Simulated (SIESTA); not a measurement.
A self-consistent single point of InP (R3m, 2 atoms in the cell) with SIESTA

Computed with SIESTA 5.4.2 with LDA PW92, numerical atomic orbitals DZP, PseudoDojo LDA standard norm-conserving potentials (rewritten from UPF to PSML).

This input was run:

```
# files in the folder: In.psml P.psml (PseudoDojo LDA standard)
SystemName  InP
SystemLabel siesta

NumberOfAtoms                2
NumberOfSpecies              2
%block ChemicalSpeciesLabel
  1 49 In
  2 15 P
%endblock ChemicalSpeciesLabel
LatticeConstant              1.0 Ang
%block LatticeVectors
     0.000000000    2.926195000    2.926195000
     2.926195000    0.000000000    2.926195000
     2.926195000    2.926195000    0.000000000
%endblock LatticeVectors
AtomicCoordinatesFormat      Fractional
%block AtomicCoordinatesAndAtomicSpecies
     0.004933000    0.004933000    0.004933000  1
     0.250000000    0.250000000    0.250000000  2
%endblock AtomicCoordinatesAndAtomicSpecies

XC.functional                LDA
XC.authors                   PW92
PAO.BasisSize                DZP
PAO.EnergyShift              0.01 Ry
MeshCutoff                   350 Ry
%block kgrid.MonkhorstPack
    7   0   0  0.0
    0   7   0  0.0
    0   0   7  0.0
%endblock kgrid.MonkhorstPack
OccupationFunction           FD
ElectronicTemperature        20.0 meV

MaxSCFIterations             150
SCF.Mixer.Method             Pulay
SCF.Mixer.Weight             0.1
SCF.Mixer.History            8
SCF.DM.Tolerance             1.0E-05
Diag.ParallelOverK           true
WriteForces                  true
Charge.Mulliken              end
```

Output, abridged:

```
reinit: Reading from file input.fdf

reinit: System Name: InP
reinit: System Label: siesta

coor:   Atomic-coordinates input format  =     Fractional

siesta: Atomic coordinates (Bohr) and species
siesta:      0.05456   0.05456   0.05456  1        1
siesta:      2.76485   2.76485   2.76485  2        2

siesta: System type = bulk

initatomlists: Number of atoms, orbitals, and projectors:      2    31    36

siesta: ******************** Simulation parameters ****************************
redata: Spin configuration                          = none
redata: Time-Reversal Symmetry                      = T
redata: Number of Atomic Species                    =        2
redata: Mesh Cutoff                                 =   350.0000 Ry
redata: Net charge of the system                    =     0.0000 |e|
redata: Min. number of SCF Iter                     =        0
redata: Max. number of SCF Iter                     =      150
redata: SCF convergence failure will abort job
redata: SCF mix quantity                            = Hamiltonian
redata: Mix DM or H after convergence               =   F
redata: Recompute H after scf cycle                 =   F
redata: Mix DM in first SCF step                    =   T
redata: No kicks to SCF
redata: DM Mixing Weight for Kicks                  =     0.5000
redata: Require Harris convergence for SCF          =   F
redata: Harris energy tolerance for SCF             =     0.000100 eV
redata: Require DM convergence for SCF              =   T
redata: DM tolerance for SCF                        =     0.000010
redata: Require EDM convergence for SCF             =   F
redata: EDM tolerance for SCF                       =     0.001000 eV
redata: Require H convergence for SCF               =   T
redata: Hamiltonian tolerance for SCF               =     0.001000 eV
redata: Require (free) Energy convergence for SCF   =   F
redata: (free) Energy tolerance for SCF             =     0.000100 eV
redata: Using DFT-D3 dispersion                     =   F
redata: Using Saved Data (generic)                  =   F
redata: Method of Calculation                       = Diagonalization
redata: Electronic Temperature                      =   232.0904 K
redata: Number of TDED substeps                     =        3
redata: Dynamics option                             = Single-point calculation
redata: Save all siesta data in one NC              =   F
redata: ***********************************************************************

%block SCF.Mixers
  Pulay
%endblock SCF.Mixers

%block SCF.Mixer.Pulay
  # Mixing method
  method pulay
  variant stable

  # Mixing options
  weight 0.1000
  weight.linear 0.1000
  history 8
%endblock SCF.Mixer.Pulay

DM_history_depth set to one: no extrapolation allowed by default for geometry relaxation
Size of DM history Fstack: 1
Total number of electrons:    18.000000
Total ionic charge:    18.000000

* ProcessorY, Blocksize:    1  32

* Orbital distribution balance (max,min):    31    31

 Kpoints in:          196 . Kpoints trimmed:          172

siesta: k-grid: Number of k-points = 172
siesta: k-points from Monkhorst-Pack grid
siesta: k-cutoff (effective) =    14.484 Ang
siesta: k-point supercell and displacements
siesta: k-grid:     7     0     0      0.000
siesta: k-grid:     0     7     0      0.000
siesta: k-grid:     0     0     7      0.000

diag: Algorithm                                     = D&C
diag: Parallel over k                               =   F
diag: Use parallel 2D distribution                  =   F
diag: Parallel block-size                           = 32
diag: Parallel distribution                         =     1 x     1
diag: Used triangular part                          = Lower
diag: Absolute tolerance                            =  0.100E-15
diag: Orthogonalization factor                      =  0.100E-05
diag: Memory factor                                 =  1.0000

superc: Internal auxiliary supercell:     5 x     5 x     5  =     125
superc: Number of atoms, orbitals, and projectors:    250   3875   4500

                        Single-point calculation

superc: Internal auxiliary supercell:     5 x     5 x     5  =     125
superc: Number of atoms, orbitals, and projectors:    250   3875   4500

outcell: Unit cell vectors (Ang):
        0.000000    2.926195    2.926195
        2.926195    0.000000    2.926195
        2.926195    2.926195    0.000000

outcell: Cell vector modules (Ang)   :    4.138265    4.138265    4.138265
outcell: Cell angles (23,13,12) (deg):     60.0000     60.0000     60.0000
outcell: Cell volume (Ang**3)        :     50.1118
new_DM -- step:     1
Initializing Density Matrix...

Attempting to read DM from file... Failed...
DM filled with atomic data:

InitMesh: MESH = 40 x 40 x 40 = 64000
InitMesh: Mesh cutoff (required, used) =   350.000   387.326 Ry

stepf: Fermi-Dirac step function

        iscf     Eharris(eV)        E_KS(eV)     FreeEng(eV)     dDmax    Ef(eV) dHmax(eV)
   scf:    1    -1989.911870    -1990.815965    -1990.815965  1.631915 -3.912070  4.572843
   scf:    2    -1991.241231    -1991.035600    -1991.035600  0.026153 -4.212044  3.743135
   scf:    3    -1991.552606    -1991.386289    -1991.386289  0.097732 -4.003496  0.610065
   scf:    4    -1991.399094    -1991.395661    -1991.395661  0.045716 -4.160704  0.407180
   scf:    5    -1991.398337    -1991.397956    -1991.397956  0.021948 -4.117483  0.169512
   scf:    6    -1991.398805    -1991.398434    -1991.398434  0.006738 -4.120131  0.024488
   scf:    7    -1991.398385    -1991.398419    -1991.398419  0.002409 -4.126881  0.038523
   scf:    8    -1991.398455    -1991.398443    -1991.398443  0.001690 -4.124235  0.005826
   scf:    9    -1991.398443    -1991.398443    -1991.398443  0.000196 -4.124216  0.000152
   scf:   10    -1991.398443    -1991.398443    -1991.398443  0.000003 -4.124211  0.000143

SCF Convergence by DM+H criterion
max |DM_out - DM_in|         :     0.0000033579
max |H_out - H_in|      (eV) :     0.0001432103
SCF cycle converged after 10 iterations

Using DM_out to compute the final energy and forces

siesta: E_KS(eV) =            -1991.3984

siesta: E_KS - E_eggbox =     -1991.3984

siesta: Atomic forces (eV/Ang):
     1   -0.257585   -0.257585   -0.257585
     2    0.258183    0.258183    0.258183
   Tot    0.000598    0.000598    0.000598
   Max    0.258183
   Res    0.257884    sqrt( Sum f_i^2 / 3N )
   Max    0.258183    constrained

Stress tensor Voigt[x,y,z,yz,xz,xy] (kbar):       13.94       13.94       13.94       -8.01       -8.01       -8.01
(Free)E + p*V (eV/cell)    -1991.8346
Target enthalpy (eV/cell)    -1991.3984

siesta: Program's energy decomposition (eV):
siesta: Ebs     =      -262.212092
siesta: Eions   =      2588.138674
siesta: Ena     =       341.945806
siesta: Ekin    =      1200.604544
siesta: Enl     =      -370.053226
siesta: Eso     =         0.000000
siesta: Edftu   =         0.000000
siesta: DEna    =        16.018065
siesta: DUscf   =         0.536621
siesta: DUext   =         0.000000
siesta: Ex      =      -540.236833
siesta: Ec      =       -52.074746
siesta: Exc     =      -592.311579
siesta: Eharris =     -1991.398443
siesta: Etot    =     -1991.398443
siesta: FreeEng =     -1991.398443

siesta: Atomic forces (eV/Ang):
siesta:      1   -0.257585   -0.257585   -0.257585
siesta:      2    0.258183    0.258183    0.258183
siesta: ----------------------------------------
siesta:    Tot    0.000598    0.000598    0.000598

siesta: Stress tensor (static) (eV/Ang**3):
siesta:     0.008704   -0.004998   -0.004998
siesta:    -0.004998    0.008704   -0.004998
siesta:    -0.004998   -0.004998    0.008704

siesta: Cell volume =         50.111775 Ang**3

siesta: Pressure (static):
siesta:                Solid            Molecule  Units
siesta:          -0.00009479         -0.00017518  Ry/Bohr**3
siesta:          -0.00870362         -0.01608441  eV/Ang**3
siesta:         -13.94474226        -25.77005835  kBar

mulliken: Atomic and Orbital Populations:

Species: In
Atom  Qatom  Qorb
               5s      5s      5py     5pz     5px     5py     5pz     5px
               4dxy    4dyz    4dz2    4dxz    4dx2-y2 5dxy    5dyz    5dz2
               5dxz    5dx2-y2
   1 13.266   0.852   0.230   0.528   0.528   0.528   0.074   0.074   0.074
              1.991   1.991   2.000   1.991   2.000   0.084   0.084   0.077

              0.084   0.077

Species: P
Atom  Qatom  Qorb
               3s      3s      3py     3pz     3px     3py     3pz     3px
               3Pdxy   3Pdyz   3Pdz2   3Pdxz   3Pdx2-y2
   2  4.734   1.280   0.207   0.646   0.646   0.646   0.379   0.379   0.379
              0.043   0.043   0.022   0.043   0.022

mulliken: Qtot =       18.000

Mulliken Atomic Populations:
Atom #   charge [q] valence [e]  Species
     1    -0.265699   13.265699  In
     2     0.265699    4.734301  P
 Total     0.000000
```

The run converged in 10 iterations.

The starting cell has typed, rounded lattice constants, without a prior relaxation at this level. Its lattice was rescaled by up to half a per cent. One atom was moved a little off its site on purpose. Values carry the incompleteness of an atom-centred basis.
